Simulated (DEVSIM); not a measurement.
Structure: Ru/ZrO2/p-Si capacitor, at 300 K.

| layer (left to right) | material | thickness (nm) | Na (cm⁻³) |
|---|---|---|---|
| 1 | ZrO2 | 8.90 | - |
| 2 | Si | 600 | 9.1e17 |

Metal gate on the left, work function 4.7 eV. Fixed charge at the semiconductor interface 2.7e12 cm⁻² (in units of +e); interface traps 1.9e10 cm⁻² eV⁻¹, uniform in energy, neutral level at 0.5 of the gap above the valence band.

This is a model device: material constants are rounded textbook-type values typed into the input, and sizes, dopings and lifetimes were drawn at random. Values at 300 K.

| parameter | ZrO2 | Si |
|---|---|---|
| gap (eV) | 5.7 | 1.124 |
| affinity (eV) | 2.6 | 4.05 |
| permittivity | 25 | 11.7 |
| Nc (cm⁻³) | - | 2.86e19 |
| Nv (cm⁻³) | - | 3.1e19 |

DEVSIM, 1D Poisson equation in equilibrium, Boltzmann statistics, complete ionisation; no quantum confinement or tunnelling. Metal contacts follow the ideal Schottky-Mott rule: no Fermi-level pinning, no interface dipoles.

Task: Tabulate band edges, carrier densities and field at 0.1 V on the gate.

Result: Energies count from the Fermi level of the right contact; mesh points crowd at the junctions.

```json
[
 {"x (μm)": "0.000", "Ec (eV)": "2.000", "Ev (eV)": "-3.700", "n (cm⁻³)": "< 1e2", "p (cm⁻³)": "< 1e2", "field (V/cm)": "-24000"},
 {"x (μm)": "0.0009595", "Ec (eV)": "1.998", "Ev (eV)": "-3.702", "n (cm⁻³)": "< 1e2", "p (cm⁻³)": "< 1e2", "field (V/cm)": "-24000"},
 {"x (μm)": "0.002499", "Ec (eV)": "1.994", "Ev (eV)": "-3.706", "n (cm⁻³)": "< 1e2", "p (cm⁻³)": "< 1e2", "field (V/cm)": "-24000"},
 {"x (μm)": "0.004884", "Ec (eV)": "1.988", "Ev (eV)": "-3.712", "n (cm⁻³)": "< 1e2", "p (cm⁻³)": "< 1e2", "field (V/cm)": "-24000"},
 {"x (μm)": "0.007553", "Ec (eV)": "1.982", "Ev (eV)": "-3.718", "n (cm⁻³)": "< 1e2", "p (cm⁻³)": "< 1e2", "field (V/cm)": "-24000"},
 {"x (μm)": "0.008658", "Ec (eV)": "1.980", "Ev (eV)": "-3.720", "n (cm⁻³)": "< 1e2", "p (cm⁻³)": "< 1e2", "field (V/cm)": "-24000"},
 {"x (μm)": "0.009542", "Ec (eV)": "0.552", "Ev (eV)": "-0.572", "n (cm⁻³)": "1.5e10", "p (cm⁻³)": "7.7e9", "field (V/cm)": "360000"},
 {"x (μm)": "0.01194", "Ec (eV)": "0.634", "Ev (eV)": "-0.490", "n (cm⁻³)": "6.4e8", "p (cm⁻³)": "1.8e11", "field (V/cm)": "320000"},
 {"x (μm)": "0.01572", "Ec (eV)": "0.746", "Ev (eV)": "-0.378", "n (cm⁻³)": "8300000", "p (cm⁻³)": "1.4e13", "field (V/cm)": "270000"},
 {"x (μm)": "0.02290", "Ec (eV)": "0.905", "Ev (eV)": "-0.219", "n (cm⁻³)": "18000", "p (cm⁻³)": "6.4e15", "field (V/cm)": "170000"},
 {"x (μm)": "0.03654", "Ec (eV)": "1.022", "Ev (eV)": "-0.102", "n (cm⁻³)": "200", "p (cm⁻³)": "5.9e17", "field (V/cm)": "24000"},
 {"x (μm)": "0.07703", "Ec (eV)": "1.033", "Ev (eV)": "-0.091", "n (cm⁻³)": "130", "p (cm⁻³)": "9.1e17", "field (V/cm)": "≈ 0"},
 {"x (μm)": "0.1394", "Ec (eV)": "1.033", "Ev (eV)": "-0.091", "n (cm⁻³)": "130", "p (cm⁻³)": "9.1e17", "field (V/cm)": "≈ 0"},
 {"x (μm)": "0.2578", "Ec (eV)": "1.033", "Ev (eV)": "-0.091", "n (cm⁻³)": "130", "p (cm⁻³)": "9.1e17", "field (V/cm)": "≈ 0"},
 {"x (μm)": "0.4515", "Ec (eV)": "1.033", "Ev (eV)": "-0.091", "n (cm⁻³)": "130", "p (cm⁻³)": "9.1e17", "field (V/cm)": "≈ 0"},
 {"x (μm)": "0.5266", "Ec (eV)": "1.033", "Ev (eV)": "-0.091", "n (cm⁻³)": "130", "p (cm⁻³)": "9.1e17", "field (V/cm)": "≈ 0"},
 {"x (μm)": "0.5661", "Ec (eV)": "1.033", "Ev (eV)": "-0.091", "n (cm⁻³)": "130", "p (cm⁻³)": "9.1e17", "field (V/cm)": "≈ 0"},
 {"x (μm)": "0.5869", "Ec (eV)": "1.033", "Ev (eV)": "-0.091", "n (cm⁻³)": "130", "p (cm⁻³)": "9.1e17", "field (V/cm)": "≈ 0"},
 {"x (μm)": "0.6005", "Ec (eV)": "1.033", "Ev (eV)": "-0.091", "n (cm⁻³)": "130", "p (cm⁻³)": "9.1e17", "field (V/cm)": "≈ 0"},
 {"x (μm)": "0.6050", "Ec (eV)": "1.033", "Ev (eV)": "-0.091", "n (cm⁻³)": "130", "p (cm⁻³)": "9.1e17", "field (V/cm)": "≈ 0"},
 {"x (μm)": "0.6074", "Ec (eV)": "1.033", "Ev (eV)": "-0.091", "n (cm⁻³)": "130", "p (cm⁻³)": "9.1e17", "field (V/cm)": "≈ 0"},
 {"x (μm)": "0.6089", "Ec (eV)": "1.033", "Ev (eV)": "-0.091", "n (cm⁻³)": "130", "p (cm⁻³)": "9.1e17", "field (V/cm)": "≈ 0"}
]
```
